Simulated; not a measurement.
The reference is CdTe in the rock salt structure (space group Fm-3m, No. 225; a = 6.127 Å; relaxed with 0.1 eV smearing). Axes: x, y, z lie along the cube axes.

Method: PBE (PAW, without spin-orbit coupling).

For the base:

```
Property   Result
--------  -------
Pressure  0.0 GPa
```

Modification: uniaxial strain ε_zz = −4.66 %, all other strain components held at zero, atoms relaxed at fixed cell.

Problem. What does the calculation give for the pressure after the change?

Solution. The pressure (mean of the normal stresses, compression positive) goes from zero to 2.7 GPa.

Stability against distortions was not tested. The final runs are not spin-polarised. This is not the structure that CdTe has at room temperature and ambient pressure.
